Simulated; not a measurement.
Consider a 32-atom cell of Pb(Se,Te) started in the rock salt structure, site fractions Se 0.938, Te 0.062, short-range order -0.07 in the first shell of the mixed sites (0 is random, a negative value favours unlike neighbours), space group Im-3m at the end, an ordered arrangement that its symmetry holds. Its start:

```xyz
32
Lattice="-6.2337 6.2337 6.2337 6.2337 -6.2337 6.2337 6.2337 6.2337 -6.2337" Properties=species:S:1:pos:R:3 pbc="T T T"
Pb     6.2337     3.1169    -3.1169
Pb     6.2337     0.0936     0.0000
Pb     6.2337    -3.1169     3.2105
Pb     3.1169     6.2337    -3.1169
Pb     0.0000     0.0000     0.0000
Pb     3.1169     3.1169     0.0000
Pb     3.1169     0.0000     3.1169
Pb     6.2337     3.1169     3.1169
Pb     3.1169    -3.1169     6.2337
Pb     0.0000     6.2337     0.0000
Pb     0.0000     3.1169     3.0232
Pb     3.1169     6.2337     3.1169
Pb     0.0000    -0.0936     6.2337
Pb     3.2105     3.1169     6.2337
Pb    -3.1169     6.2337     3.1169
Pb    -3.2105     3.1169     6.2337
Se     3.1208    -0.0039     6.2337
Se    -3.1208     3.1169     3.1129
Se     3.1129     6.2298     0.0000
Te     0.0000     3.1169     6.2337
Se     3.1208     3.1169     3.1129
Se     0.0000    -0.0039     9.3545
Se     0.0000     9.3506     0.0000
Se     3.1129     0.0039     0.0000
Se     0.0000     6.2377     3.1129
Se     3.1129    -3.1169     3.1208
Se     9.3545     0.0039     0.0000
Se     0.0000     3.1169     0.0000
Se     3.1208     3.1169    -3.1129
Se     0.0000    -0.0039     3.1129
Se     6.2337     3.1169     0.0000
Se     6.2337     0.0039     3.1208
```

The mixing enthalpy is taken against the end members in the rock salt type, relaxed in the same cell and mesh.

Method: PBE (plane waves to 420 eV, PAW). Scalar-relativistic, without spin–orbit coupling; with elements this heavy it can move edges by tenths of an eV. Its k-point mesh 3×3×3, Fermi–Dirac width 0.01 eV.

```csv
end member,weight,volume per atom (Å³),PBE gap (eV)
PbSe,0.938,30.14,0.44
PbTe,0.062,35.52,0.83
```

Problem. Predict the alloy's volume, bond lengths, mixing enthalpy and gap.

Solution. 
| Item | Result |
|---|---|
| volume per atom | 30.40 Å³ |
| Pb–Se bonds | 3.116 Å on average, from 3.044 to 3.126 (90) |
| Pb–Te bonds | 3.198 Å on average, from 3.198 to 3.198 (6) |
| mixing enthalpy per site of the mixed sublattice | 9 meV |
| departure of the mean lattice parameter from Vegard's line | under 0.15 %, inside the noise of the relaxations |
| PBE gap over the mesh and listed points off it | 0.40 eV |
